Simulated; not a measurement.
For Ni₃Sn₄ (C2/m, No. 12, 7 atoms in the cell; start mp-20174), LDA (PAW) gives:

```
Property                             Result
---------------------------  --------------
equilibrium volume per atom   16.97 Å³/atom
enthalpy of formation        -0.285 eV/atom
```

Q: What does PBE (PAW) give for the same quantities?

A: 
- equilibrium volume per atom: 18.36 Å³/atom (goes up by 8.2 %)
- formation enthalpy: -0.241 eV/atom (moves by +0.044 eV/atom)

Changes are worked out from the printed values.

Unless a cell is named, each level is at its own relaxed cell (LDA 16.97, PBE 18.36 Å³/atom).

Levels without +SOC leave out spin–orbit coupling, which shifts energies and cells of such heavy elements.

The crystal itself was run without spin with LDA, PBE; a magnetic state was not tried in these runs.

Caveats: the relaxation could not lower the start's symmetry, so the cell can be a saddle point above a distorted one (LDA, PBE). The program's density-functional and Hartree–Fock values are scalar-relativistic unless marked +SOC, with PAW data made under PBE.

A start named mp-… is a Materials Project structure, which need not be a measured phase.
